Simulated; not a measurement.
GaS on GaS (facing S atop S, which symmetry holds and which is mostly a maximum against sliding), space group P-6m2.

The geometry comes from a PBE+D3(BJ) relaxation.

```xyz
8
Lattice="3.5913 0.0000 0.0000 -1.7957 3.1102 0.0000 0.0000 0.0000 30.3800" Properties=species:S:1:pos:R:3 pbc="T T T"
S      1.7957     1.0367     8.7173
Ga     0.0000     2.0735     9.8095
Ga     0.0000     2.0735    12.2591
S      1.7957     1.0367    13.3499
S      1.7957     1.0367    17.0301
Ga     0.0000     2.0735    18.1209
Ga     0.0000     2.0735    20.5705
S      1.7957     1.0367    21.6627
```

The numbers are results of HSE06 (plane waves to 420 eV, PAW), not measurements. Scalar-relativistic, without spin–orbit coupling. Its k-point mesh 9×9×1, Fermi–Dirac width 0.01 eV. HSE06 ran on meshes of its own (9×9×1); its edges and gaps are taken over the mesh and over extra points off it, mostly where PBE has its edges. A dipole correction is on.

Q: List the levels next to the gap at (0.000, 0.111, 0.000) of this cell's own (folded) zone, from the top of the valence band (the table ends after a fixed count of bands, which can cut a degenerate set).

A: 
```
band  E − E_v (eV)
----  ------------
v4          -1.245
v3          -1.221
v2          -0.464
v1           0.000
c1           3.942
c2           4.161
c3           4.947
c4           5.007
```
